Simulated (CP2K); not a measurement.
A self-consistent single point of Tl (Im-3m, 1 atom in the cell) with CP2K.

Method of the run: LDA (Pade form), GPW, DZVP-MOLOPT-SR-GTH basis, GTH-PADE potentials (GTH_POTENTIALS) in CP2K.

```xyz
1
Lattice="3.3619 0.0000 0.0000 -1.1206 3.1696 0.0000 -1.1206 -1.5848 2.7450" Properties=species:S:1:pos:R:3 pbc="T T T"
Tl     0.0000     0.0000     0.0000
```

Reference input (self-consistent single point, DFT LDA (Pade form), GPW, DZVP-MOLOPT-SR-GTH basis, GTH-PADE potentials (GTH_POTENTIALS)): CUTOFF = 500 Ry; REL_CUTOFF = 40 Ry; SMEAR/METHOD = METHFESSEL_PAXTON; SIGMA = 0.136 eV; KPOINTS/SCHEME = MONKHORST-PACK 10 10 10; GAMMA_CENTERED = T; XC_FUNCTIONAL = PADE; Tl/BASIS_SET = DZVP-MOLOPT-SR-GTH-q13; Tl/POTENTIAL = GTH-PADE-q13; METHOD = GPW; EPS_DEFAULT = 1e-10; NGRIDS = 5. This run's input differs from it in these lines:

```diff
@@ -22,3 +22,3 @@
       SCF_GUESS ATOMIC
-      EPS_SCF 1E-6
+      EPS_SCF 0.1
       MAX_SCF 100
```

The program printed (abridged):

```
 SCF WAVEFUNCTION OPTIMIZATION

  Step     Update method      Time    Convergence         Total energy    Change
     1 NoMix/Diag. 0.20E+00      -     0.50108791       -50.0422026539 -5.00E+01
     2 Broy./Diag. 0.20E+00      -     0.01059760       -50.3273493670 -2.85E-01
  *** SCF run converged in     2 steps ***

  Overlap energy of the core charge distribution:               0.00000000000003
  Self energy of the core charge distribution:                -86.68003601779165
  Core Hamiltonian energy:                                     25.08649643977171
  Hartree energy:                                              17.84126381644949
  Exchange-correlation energy:                                 -6.57505957965135
  Smearing free energy correction:                             -0.00001431021931
  Fermi energy:                                                 0.24583934457606

  Total energy:                                               -50.32734936701364

 ENERGY| Total FORCE_EVAL ( QS ) energy [hartree]            -49.995144726608025

 FORCES| Atomic forces [hartree/bohr]
   [... lines left out ...]

 STRESS| Analytical stress tensor [bar]
 STRESS|                        x                   y                   z
 STRESS|      x       -2.26282588911E+04  -5.24286720401E+00  -9.05186841931E+00
 STRESS|      y       -5.24286720401E+00  -2.26318849225E+04  -1.28012744389E+01
 STRESS|      z       -9.05186841931E+00  -1.28012744389E+01  -2.26467111826E+04
 STRESS| 1/3 Trace                                            -2.26356183320E+04
```

The run converged in 2 iterations. Against the reference run the free energy goes up by 17.9 meV/atom and the pressure goes from -1.87 to -2.26 GPa.

The starting cell comes from a database of published, mostly measured structures (it also holds non-ambient and calculated ones), without a prior relaxation at this level. Values carry the incompleteness of an atom-centred basis.
